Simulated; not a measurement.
V_Nb in rock-salt NbN (a high-temperature phase, with soft phonons in static PBE; the relaxed vacancy cell has full cubic symmetry, and distorted structures may lie lower; start: the Nb site; 64-site cell, 4×4×4 shifted sampling), charge 0. Level of theory: PBE, PAW (plane waves to 420 eV).

| Quantity | Value |
|---|---|
| total energy of the defect cell | -153470.5260 eV |
| total energy of the perfect cell | -158022.9698 eV |
| μ(Nb) in bcc Nb, atoms added −1 | -4552.2822 eV |
| Δμ(Nb), Nb-rich | 0.000 eV |

Question: Work out the formation energy.

Answer: E_f = E(defect) − E(perfect) − Σ n μ = 4552.444 − (4552.282) = 0.16 eV.
